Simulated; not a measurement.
The reference is BiOF (space group P4/nmm, No. 129; a = 3.9701 Å, c = 5.7444 Å). Axes: x, y, z lie along a, b, c of the conventional cell.

The change: compressive biaxial strain of 1.74 % in the plane normal to [001], as in epitaxy on a mismatched substrate; the out-of-plane cell vector and the atoms relax.

Levels (PAW): PBEsol (420 eV, spin-orbit coupling left out); PBEsol+SOC (420 eV, with spin-orbit coupling).

The geometry is relaxed with PBEsol.

- PBEsol gap character = indirect, Z–R (90 % along) → Z
- PBEsol smallest direct gap = 3.22 eV
- PBEsol electron mass = 1.0 mₑ along k, 0.35 mₑ across (at Z)
- PBEsol lowest conduction level above the VBM at special points = Z 2.73 eV; M 3.17 eV; Γ 3.28 eV; X 4.67 eV

Problem. How does going to PBEsol+SOC change the gap character, smallest direct gap, electron mass and lowest conduction level above the VBM at special points?

Solution. The gap character remains indirect, Z–R (90 % along) → Z; the smallest direct gap drops by 0.45 eV (3.22 eV → 2.77 eV); the electron mass changes from 1.0 mₑ along k, 0.35 mₑ across (at Z) to 1.3 mₑ along k, 0.45 mₑ across (at Z); the lowest conduction level above the VBM at special points becomes Z 2.26 eV; M 2.84 eV; Γ 2.82 eV; X 4.04 eV (PBEsol: Z 2.73 eV; M 3.17 eV; Γ 3.28 eV; X 4.67 eV).

Single points use the geometry relaxed with PBEsol. The spin-orbit shifts are approximate. Spin-orbit coupling, missing from the scalar runs, can matter with Bi. Effective masses come from finite differences of ±0.01 Å⁻¹. Along k means along the line from Γ to the band edge. Stability against distortions was not tested. The base started in Pmn2_1 and relaxed to P4/nmm at this level.
